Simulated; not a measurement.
A structure of Sb-slab on MoSe2 (a run towards one local minimum of the spacing) (MoSe2 trigonal-prismatic (1H); layers strained to one cell) off equilibrium:

```yaml
crystal:
  lattice:
    - [8.68410, 0.00000, 0.00000]
    - [-4.34205, 7.52065, 0.00000]
    - [0.00000, 0.00000, 33.24000]
  atoms:
    - { symbol: Se, position: [0.24134, 0.04864, 0.26911] }
    - { symbol: Se, position: [0.37912, 0.47098, 0.26848] }
    - { symbol: Se, position: [0.52903, 0.90815, 0.26848] }
    - { symbol: Se, position: [0.66667, 0.33333, 0.26910] }
    - { symbol: Se, position: [0.80730, 0.75866, 0.26911] }
    - { symbol: Se, position: [0.95136, 0.19270, 0.26911] }
    - { symbol: Se, position: [0.09185, 0.62088, 0.26848] }
    - { symbol: Mo, position: [0.18688, 0.23454, 0.31949] }
    - { symbol: Mo, position: [0.33333, 0.66667, 0.31731] }
    - { symbol: Mo, position: [0.47969, 0.09540, 0.31992] }
    - { symbol: Mo, position: [0.61572, 0.52031, 0.31992] }
    - { symbol: Mo, position: [0.76546, 0.95234, 0.31949] }
    - { symbol: Mo, position: [0.90460, 0.38428, 0.31992] }
    - { symbol: Mo, position: [0.04766, 0.81312, 0.31949] }
    - { symbol: Se, position: [0.24132, 0.04851, 0.37072] }
    - { symbol: Se, position: [0.37397, 0.47550, 0.36875] }
    - { symbol: Se, position: [0.52450, 0.89847, 0.36875] }
    - { symbol: Se, position: [0.66667, 0.33333, 0.37172] }
    - { symbol: Se, position: [0.80719, 0.75868, 0.37072] }
    - { symbol: Se, position: [0.95149, 0.19281, 0.37072] }
    - { symbol: Se, position: [0.10153, 0.62603, 0.36875] }
    - { symbol: Sb, position: [0.00000, 0.00000, 0.46066] }
    - { symbol: Sb, position: [0.98704, 0.48218, 0.46185] }
    - { symbol: Sb, position: [0.49514, 0.01296, 0.46185] }
    - { symbol: Sb, position: [0.51782, 0.50486, 0.46185] }
    - { symbol: Sb, position: [0.84403, 0.67103, 0.50893] }
    - { symbol: Sb, position: [0.82699, 0.15597, 0.50893] }
    - { symbol: Sb, position: [0.33333, 0.66667, 0.50450] }
    - { symbol: Sb, position: [0.32897, 0.17301, 0.50893] }
    - { symbol: Sb, position: [0.66537, 0.83052, 0.57207] }
    - { symbol: Sb, position: [0.66667, 0.33333, 0.57260] }
    - { symbol: Sb, position: [0.16948, 0.83485, 0.57207] }
    - { symbol: Sb, position: [0.16515, 0.33463, 0.57207] }
    - { symbol: Sb, position: [0.00000, 0.00000, 0.61682] }
    - { symbol: Sb, position: [0.99985, 0.50118, 0.61742] }
    - { symbol: Sb, position: [0.50134, 0.00015, 0.61742] }
    - { symbol: Sb, position: [0.49882, 0.49866, 0.61742] }
    - { symbol: Sb, position: [0.83333, 0.66667, 0.68295] }
    - { symbol: Sb, position: [0.83333, 0.16667, 0.68295] }
    - { symbol: Sb, position: [0.33333, 0.66667, 0.68300] }
    - { symbol: Sb, position: [0.33333, 0.16667, 0.68295] }
    - { symbol: Sb, position: [0.66667, 0.83333, 0.72973] }
    - { symbol: Sb, position: [0.66667, 0.33333, 0.72971] }
    - { symbol: Sb, position: [0.16667, 0.83333, 0.72973] }
    - { symbol: Sb, position: [0.16667, 0.33333, 0.72973] }
```

All values below come from PBE+D3(BJ) (plane waves to 420 eV, PAW). No spin–orbit coupling; the runs are not spin-polarised. Its k-point mesh 5×5×1, Fermi–Dirac width 0.05 eV. A dipole correction is on.

Question: What forces act on the atoms (eV/Å, in the order given)?

Answer: 
```csv
atom,Fx,Fy,Fz
Se1,-0.062,-0.033,0.096
Se2,-0.033,0.025,0.037
Se3,-0.005,-0.041,0.037
Se4,0.000,0.000,0.190
Se5,0.002,0.070,0.096
Se6,0.060,-0.037,0.096
Se7,0.038,0.016,0.037
Mo8,0.128,0.256,0.025
Mo9,0.000,0.000,0.239
Mo10,-0.167,0.041,-0.035
Mo11,0.119,0.124,-0.035
Mo12,-0.286,-0.018,0.025
Mo13,0.048,-0.165,-0.035
Mo14,0.158,-0.239,0.025
Se15,-0.072,-0.003,-0.174
Se16,0.089,-0.012,-0.032
Se17,-0.034,0.083,-0.032
Se18,0.000,0.000,-0.277
Se19,0.034,0.064,-0.174
Se20,0.038,-0.061,-0.174
Se21,-0.055,-0.071,-0.032
Sb22,0.000,0.000,0.201
Sb23,0.042,0.166,0.122
Sb24,0.123,-0.119,0.122
Sb25,-0.164,-0.047,0.122
Sb26,-0.005,-0.065,-0.198
Sb27,-0.054,0.037,-0.198
Sb28,0.000,0.000,-0.196
Sb29,0.059,0.029,-0.198
Sb30,-0.030,-0.014,0.013
Sb31,0.000,0.000,-0.025
Sb32,0.027,-0.019,0.013
Sb33,0.003,0.032,0.013
Sb34,0.000,0.000,0.065
Sb35,-0.009,0.027,0.068
Sb36,0.028,-0.006,0.068
Sb37,-0.019,-0.022,0.068
Sb38,0.001,0.006,0.179
Sb39,0.004,-0.004,0.179
Sb40,0.000,0.000,0.183
Sb41,-0.005,-0.002,0.179
Sb42,0.013,0.010,-0.175
Sb43,0.000,0.000,-0.163
Sb44,-0.015,0.006,-0.175
Sb45,0.003,-0.016,-0.175
```
